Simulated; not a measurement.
Cell and atoms of amorphous Al$_{30}$O$_{48}$H$_{6}$:

```xyz
84
Lattice="9.6987 -0.1625 -0.1878 -0.1625 9.6026 0.1110 -0.1878 0.1110 9.3815" Properties=species:S:1:pos:R:3 pbc="T T T"
Al     1.7635     7.7624     3.5394
Al     3.4728     0.6942     8.3756
Al     8.9831     5.6488     3.5785
Al     6.3712     5.1159     5.2143
Al     1.4432     1.6581     4.0546
Al     4.2986     3.6212     7.3642
Al     0.9648     1.7484     7.4583
Al     5.4970     0.6012     6.3722
Al     6.9680     5.2223     8.0510
Al     7.8476     3.4919     1.4144
Al     3.0313     3.2859     0.7758
Al     5.1216     5.5142     0.3591
Al     7.6602     1.5845     4.0815
Al     2.0338     7.6054     8.8373
Al     1.9679     0.2019     1.4904
Al     8.5232     0.8153    -0.0884
Al     1.3277     4.7328     2.3981
Al     0.0145     4.0536     8.7882
Al     4.0518     7.7232     4.9261
Al    -0.0690     3.7717     5.3023
Al     1.1266     8.9352     6.3339
Al     7.5066     8.5567     2.5658
Al     5.2572     7.7250     7.5265
Al     2.3952     5.9858     6.1247
Al     5.8537     1.2075     1.4946
Al     7.5182     7.9396     5.2838
Al     9.2933     6.2858     6.7045
Al     4.4960     5.6644     3.3006
Al     4.4035     7.9889     1.5496
Al     3.2640     3.8018     4.4468
O      7.9332     4.3239     4.5541
O      1.1632     8.2647     0.7901
O      0.3522     5.5817     5.4765
O      9.3269     1.9839     4.3005
O      1.3936     3.6877     4.0554
O      6.6539     1.8094     5.5859
O      5.8295     9.0465     1.9675
O      3.9448     6.9965     6.6342
O      5.9758     6.5806     8.5986
O      4.2805     9.5488     5.1760
O      1.2966     9.4965     3.2947
O      0.8521     6.4142     2.9300
O      3.0795     5.8046     4.4389
O      4.3799     2.2085     1.6562
O      6.7364     4.3574     0.3501
O      2.1183     9.0843     7.8236
O      5.1061     4.2132     4.2205
O      3.9842     4.2652     9.0101
O      2.2859     2.0728     8.7022
O      6.3712     8.6756     6.4679
O      1.3401     6.5100     7.6173
O      1.5710     1.9609     1.8009
O      9.2201     8.0161     6.1125
O      7.0949     2.1442     2.4270
O      3.2606     2.0032     4.0220
O      5.5660     6.7377     4.5352
O      0.2379     3.3543     7.1199
O      5.3475     6.3297     1.9042
O      8.5303     9.1739     1.2705
O      9.4125     0.6257     7.9960
O      3.4193     9.5161     0.8772
O      6.5236     1.2475     9.2594
O      8.7352     5.2867     8.1717
O      7.4572     6.2600     6.2650
O      3.7160     6.9476     0.1900
O      1.4676     4.2969     0.5756
O      3.1877     4.4644     2.3281
O      8.0367     7.1349     3.5571
O      7.4364     9.4313     4.1222
O      3.4923     7.8570     3.0824
O      5.9608     4.2515     6.8677
O      2.0443     7.8457     5.2852
O      1.4382     1.0587     5.8618
O      9.0914     4.4251     2.2215
O      4.4422     1.8589     7.2262
O      8.9356     2.5832     0.2507
O      3.0168     4.1982     6.3012
O      4.8197     9.3103     8.1803
H      6.5176     2.7085     5.9693
H      5.9789     0.5203     8.7542
H      3.9095     0.7155     4.6080
H      0.1684     8.3139     0.8862
H      0.7285     2.2660     1.3759
H      3.9906     2.1262     2.6300
```

All values below come from PBE, scalar-relativistic without spin-orbit coupling (plane waves to 420 eV, PAW).

A CHGNet melt-quench gave the starting glass, which DFT then relaxed. O atoms were pushed apart under 1.9 Å during the dynamics, to hinder bonds among them. The hot cell started wider than the set density and was brought back towards it in steps. It is the lowest in DFT energy of 2 quenches. It is a model cell: composition and starting density were chosen by hand, and all elements were melted together. No dispersion term was used. A short ab initio anneal came between quench and relaxation. Its density started from a set value of 2.95 and ended at 3.01 g/cm³. The quench (nominally 180 K/ps over its main leg) was far faster than any real one, so the model tends to hold more defects than a real film. A cell of this size samples the disorder only roughly. Volume and shape were free in the relaxation.

Neighbours within Al-Al 2.66 Å, Al-O 2.48 Å, Al-H 1.82 Å, O-O 1.58 Å, O-H 1.24 Å, H-H 0.90 Å count as bonded. Two cations that share two anions don't count as bonded, nor two that share one unless they lie closer than Al-Al 2.59 Å.

Problem. Give the coordination numbers, mean bond lengths and angles.

Solution. 
```yaml
Mean coordination of Al by anions: 4.80 (13 with 4, 10 with 5, 7 with 6)
Mean coordination of O: 3.12 (3 with 2, 36 with 3, 9 with 4)
Mean coordination of H: 1.00 (6 with 1)
Mean Al-O bond: 1.875 Å (spread 0.121 Å, 144 counted)
Mean O-H bond: 1.019 Å (spread 0.026 Å, 6 counted)
Bond angle at Al: mean 106.2°, spread 24.5°
Bond angle at O: mean 114.4°, spread 18.6°
```

Problem. List the pairs of like atoms that count as bonded by the rules above.

Solution. There are none by these rules.

Problem. What Bader charges do the atoms carry, from a run on the zone centre alone?

Solution. Means (range): Al +2.53 e (+2.51 to +2.55), O -1.66 e (-1.71 to -1.49), H +0.62 e (+0.59 to +0.63).
```json
[
 {"atom": "Al1", "charge (e)": "+2.53"},
 {"atom": "Al2", "charge (e)": "+2.54"},
 {"atom": "Al3", "charge (e)": "+2.52"},
 {"atom": "Al4", "charge (e)": "+2.53"},
 {"atom": "Al5", "charge (e)": "+2.54"},
 {"atom": "Al6", "charge (e)": "+2.53"},
 {"atom": "Al7", "charge (e)": "+2.52"},
 {"atom": "Al8", "charge (e)": "+2.54"},
 {"atom": "Al9", "charge (e)": "+2.53"},
 {"atom": "Al10", "charge (e)": "+2.52"},
 {"atom": "Al11", "charge (e)": "+2.55"},
 {"atom": "Al12", "charge (e)": "+2.54"},
 {"atom": "Al13", "charge (e)": "+2.54"},
 {"atom": "Al14", "charge (e)": "+2.53"},
 {"atom": "Al15", "charge (e)": "+2.51"},
 {"atom": "Al16", "charge (e)": "+2.52"},
 {"atom": "Al17", "charge (e)": "+2.53"},
 {"atom": "Al18", "charge (e)": "+2.52"},
 {"atom": "Al19", "charge (e)": "+2.54"},
 {"atom": "Al20", "charge (e)": "+2.53"},
 {"atom": "Al21", "charge (e)": "+2.53"},
 {"atom": "Al22", "charge (e)": "+2.53"},
 {"atom": "Al23", "charge (e)": "+2.53"},
 {"atom": "Al24", "charge (e)": "+2.55"},
 {"atom": "Al25", "charge (e)": "+2.52"},
 {"atom": "Al26", "charge (e)": "+2.55"},
 {"atom": "Al27", "charge (e)": "+2.53"},
 {"atom": "Al28", "charge (e)": "+2.53"},
 {"atom": "Al29", "charge (e)": "+2.54"},
 {"atom": "Al30", "charge (e)": "+2.53"},
 {"atom": "O31", "charge (e)": "-1.67"},
 {"atom": "O32", "charge (e)": "-1.51"},
 {"atom": "O33", "charge (e)": "-1.70"},
 {"atom": "O34", "charge (e)": "-1.68"},
 {"atom": "O35", "charge (e)": "-1.69"},
 {"atom": "O36", "charge (e)": "-1.49"},
 {"atom": "O37", "charge (e)": "-1.69"},
 {"atom": "O38", "charge (e)": "-1.69"},
 {"atom": "O39", "charge (e)": "-1.70"},
 {"atom": "O40", "charge (e)": "-1.54"},
 {"atom": "O41", "charge (e)": "-1.68"},
 {"atom": "O42", "charge (e)": "-1.68"},
 {"atom": "O43", "charge (e)": "-1.70"},
 {"atom": "O44", "charge (e)": "-1.52"},
 {"atom": "O45", "charge (e)": "-1.67"},
 {"atom": "O46", "charge (e)": "-1.70"},
 {"atom": "O47", "charge (e)": "-1.68"},
 {"atom": "O48", "charge (e)": "-1.69"},
 {"atom": "O49", "charge (e)": "-1.69"},
 {"atom": "O50", "charge (e)": "-1.68"},
 {"atom": "O51", "charge (e)": "-1.68"},
 {"atom": "O52", "charge (e)": "-1.49"},
 {"atom": "O53", "charge (e)": "-1.68"},
 {"atom": "O54", "charge (e)": "-1.70"},
 {"atom": "O55", "charge (e)": "-1.55"},
 {"atom": "O56", "charge (e)": "-1.68"},
 {"atom": "O57", "charge (e)": "-1.70"},
 {"atom": "O58", "charge (e)": "-1.69"},
 {"atom": "O59", "charge (e)": "-1.64"},
 {"atom": "O60", "charge (e)": "-1.65"},
 {"atom": "O61", "charge (e)": "-1.68"},
 {"atom": "O62", "charge (e)": "-1.54"},
 {"atom": "O63", "charge (e)": "-1.70"},
 {"atom": "O64", "charge (e)": "-1.70"},
 {"atom": "O65", "charge (e)": "-1.68"},
 {"atom": "O66", "charge (e)": "-1.68"},
 {"atom": "O67", "charge (e)": "-1.67"},
 {"atom": "O68", "charge (e)": "-1.68"},
 {"atom": "O69", "charge (e)": "-1.68"},
 {"atom": "O70", "charge (e)": "-1.70"},
 {"atom": "O71", "charge (e)": "-1.68"},
 {"atom": "O72", "charge (e)": "-1.71"},
 {"atom": "O73", "charge (e)": "-1.69"},
 {"atom": "O74", "charge (e)": "-1.68"},
 {"atom": "O75", "charge (e)": "-1.67"},
 {"atom": "O76", "charge (e)": "-1.68"},
 {"atom": "O77", "charge (e)": "-1.68"},
 {"atom": "O78", "charge (e)": "-1.64"},
 {"atom": "H79", "charge (e)": "+0.61"},
 {"atom": "H80", "charge (e)": "+0.62"},
 {"atom": "H81", "charge (e)": "+0.63"},
 {"atom": "H82", "charge (e)": "+0.63"},
 {"atom": "H83", "charge (e)": "+0.59"},
 {"atom": "H84", "charge (e)": "+0.62"}
]
```
